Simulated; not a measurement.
Consider the energy of configuration A over configuration B. The value is E(A) − E(B).

Cell A: a slab of composition Zr4W40O4 built on W (bcc, Im-3m) (110), with 40 atoms on that crystal's sites, 48 atoms, rectangular cell of 6.37 × 9.01 Å (57.3 Å²), symmetry Pmm2 within 0.02 Å, 13.1 Å thick under 16 Å of vacuum, in-plane vectors held at the crystal's; planes from bottom to top: W8 × 5 | Zr4 | O4, its two faces unlike (dipole correction applied); foreign atoms: two times Zr2O2 bound through Zr to 2 W at 2.95 Å; spin state with PBE: run without spin, k-point mesh 6×4×1.
```yaml
crystal:
  lattice:
    - [6.36767, 0.00000, 0.00000]
    - [0.00000, 9.00525, 0.00000]
    - [0.00000, 0.00000, 29.23024]
  atoms:
    - { symbol: W, position: [0.00000, 0.00000, 0.27581] }
    - { symbol: W, position: [0.50000, 0.00000, 0.27581] }
    - { symbol: W, position: [0.25000, 0.25000, 0.27596] }
    - { symbol: W, position: [0.75000, 0.25000, 0.27596] }
    - { symbol: W, position: [0.00000, 0.50000, 0.27581] }
    - { symbol: W, position: [0.50000, 0.50000, 0.27581] }
    - { symbol: W, position: [0.25000, 0.75000, 0.27596] }
    - { symbol: W, position: [0.75000, 0.75000, 0.27596] }
    - { symbol: W, position: [0.00000, 0.25000, 0.35013] }
    - { symbol: W, position: [0.50000, 0.25000, 0.35013] }
    - { symbol: W, position: [0.25000, 0.50000, 0.35027] }
    - { symbol: W, position: [0.75000, 0.50000, 0.35027] }
    - { symbol: W, position: [0.00000, 0.75000, 0.35013] }
    - { symbol: W, position: [0.50000, 0.75000, 0.35013] }
    - { symbol: W, position: [0.25000, 0.00000, 0.35027] }
    - { symbol: W, position: [0.75000, 0.00000, 0.35027] }
    - { symbol: W, position: [0.00000, 0.00000, 0.42726] }
    - { symbol: W, position: [0.50000, 0.00000, 0.42726] }
    - { symbol: W, position: [0.25000, 0.25000, 0.42759] }
    - { symbol: W, position: [0.75000, 0.25000, 0.42759] }
    - { symbol: W, position: [0.00000, 0.50000, 0.42726] }
    - { symbol: W, position: [0.50000, 0.50000, 0.42726] }
    - { symbol: W, position: [0.25000, 0.75000, 0.42759] }
    - { symbol: W, position: [0.75000, 0.75000, 0.42759] }
    - { symbol: W, position: [0.00000, 0.25000, 0.50432] }
    - { symbol: W, position: [0.50000, 0.25000, 0.50432] }
    - { symbol: W, position: [0.25000, 0.50000, 0.50423] }
    - { symbol: W, position: [0.75000, 0.50000, 0.50423] }
    - { symbol: W, position: [0.00000, 0.75000, 0.50432] }
    - { symbol: W, position: [0.50000, 0.75000, 0.50432] }
    - { symbol: W, position: [0.25000, 0.00000, 0.50423] }
    - { symbol: W, position: [0.75000, 0.00000, 0.50423] }
    - { symbol: W, position: [0.00000, 0.00000, 0.57998] }
    - { symbol: W, position: [0.50000, 0.00000, 0.57998] }
    - { symbol: W, position: [0.25000, 0.25000, 0.58101] }
    - { symbol: W, position: [0.75000, 0.25000, 0.58101] }
    - { symbol: W, position: [0.00000, 0.50000, 0.57998] }
    - { symbol: W, position: [0.50000, 0.50000, 0.57998] }
    - { symbol: W, position: [0.25000, 0.75000, 0.58101] }
    - { symbol: W, position: [0.75000, 0.75000, 0.58101] }
    - { symbol: Zr, position: [0.25000, 0.00000, 0.66504] }
    - { symbol: O, position: [0.25000, 0.00000, 0.72464] }
    - { symbol: Zr, position: [0.75000, 0.00000, 0.66504] }
    - { symbol: O, position: [0.75000, 0.00000, 0.72464] }
    - { symbol: Zr, position: [0.25000, 0.50000, 0.66504] }
    - { symbol: O, position: [0.25000, 0.50000, 0.72464] }
    - { symbol: Zr, position: [0.75000, 0.50000, 0.66504] }
    - { symbol: O, position: [0.75000, 0.50000, 0.72464] }
```

Cell B: a slab of composition Zr4W40O4 built on W (bcc, Im-3m) (110), with 40 atoms on that crystal's sites, 48 atoms, rectangular cell of 6.37 × 9.01 Å (57.3 Å²), symmetry Pmm2 within 0.02 Å, 12.3 Å thick under 16 Å of vacuum, in-plane vectors held at the crystal's; planes from bottom to top: W8 × 5 | O4 | Zr4, its two faces unlike (dipole correction applied); foreign atoms: two times Zr2O2 bound through O to 2 W at 2.18 Å; spin state with PBE: run without spin, k-point mesh 6×4×1.
```
CELL_PARAMETERS angstrom
      6.36767     0.00000     0.00000
      0.00000     9.00525     0.00000
      0.00000     0.00000    27.97280
ATOMIC_POSITIONS crystal
  W  0.00000 0.00000 0.28604
  W  0.50000 0.00000 0.28604
  W  0.25000 0.25000 0.28579
  W  0.75000 0.25000 0.28579
  W  0.00000 0.50000 0.28604
  W  0.50000 0.50000 0.28604
  W  0.25000 0.75000 0.28579
  W  0.75000 0.75000 0.28579
  W  0.00000 0.25000 0.36396
  W  0.50000 0.25000 0.36396
  W  0.25000 0.50000 0.36325
  W  0.75000 0.50000 0.36325
  W  0.00000 0.75000 0.36396
  W  0.50000 0.75000 0.36396
  W  0.25000 0.00000 0.36325
  W  0.75000 0.00000 0.36325
  W  0.00000 0.00000 0.44498
  W  0.50000 0.00000 0.44498
  W  0.25000 0.25000 0.44374
  W  0.75000 0.25000 0.44374
  W  0.00000 0.50000 0.44498
  W  0.50000 0.50000 0.44498
  W  0.25000 0.75000 0.44374
  W  0.75000 0.75000 0.44374
  W  0.00000 0.25000 0.52593
  W  0.50000 0.25000 0.52593
  W  0.25000 0.50000 0.52378
  W  0.75000 0.50000 0.52378
  W  0.00000 0.75000 0.52593
  W  0.50000 0.75000 0.52593
  W  0.25000 0.00000 0.52378
  W  0.75000 0.00000 0.52378
  W  0.00000 0.00000 0.60485
  W  0.50000 0.00000 0.60485
  W  0.25000 0.25000 0.60188
  W  0.75000 0.25000 0.60188
  W  0.00000 0.50000 0.60485
  W  0.50000 0.50000 0.60485
  W  0.25000 0.75000 0.60188
  W  0.75000 0.75000 0.60188
  Zr 0.25000 0.00000 0.72706
  O  0.25000 0.00000 0.65801
  Zr 0.75000 0.00000 0.72706
  O  0.75000 0.00000 0.65801
  Zr 0.25000 0.50000 0.72706
  O  0.25000 0.50000 0.65801
  Zr 0.75000 0.50000 0.72706
  O  0.75000 0.50000 0.65801
```

All numbers come from an electronic-structure code, plane waves with PAW, its PAW set soft_1, cutoff 420 eV, 500 eV for r2SCAN. The structures are at rest with PBE, within the held lattices; other levels are single points on them. Neutral cells; Fermi-Dirac smearing of at most 0.10 eV in the solids, energies taken to zero width. The lattices are those relaxed with PBE or held as stated, so at other levels the solids can be strained, which adds to the spread. Larger cells are relaxed from a start prepared with the learned potential CHGNet, on a coarser mesh till forces fall under 0.03 eV/Å, which some starts already meet. A dispersion term (D3(BJ), or D4 for r2SCAN) was computed beside these levels and is taken off wherever the name lacks it. Space groups of crystals are read within 0.01 Å. Nuclei at rest; no vibrational terms. Cells are local rest points, mostly with their start's symmetry. Spin-orbit coupling is left out. The d electrons get no Hubbard U. No correction for cell size. Cell A has symmetry Pmm2 within 0.02 Å and got no random move, so less symmetric positions, which may lie lower, weren't tried. Cell B has symmetry Pmm2 within 0.02 Å and got no random move, so less symmetric positions, which may lie lower, weren't tried.

Question: What value does r2SCAN give?

Answer: -5.42 eV for A less B, so A lies lower.

Question: List the value at the remaining levels and say how far they part.

Answer: 
| Functional | value (eV) | less r2SCAN |
|---|---|---|
| PBE | -6.22 | -0.80 |

The levels shown span 0.80 eV, from PBE (-6.22) to r2SCAN (-5.42).
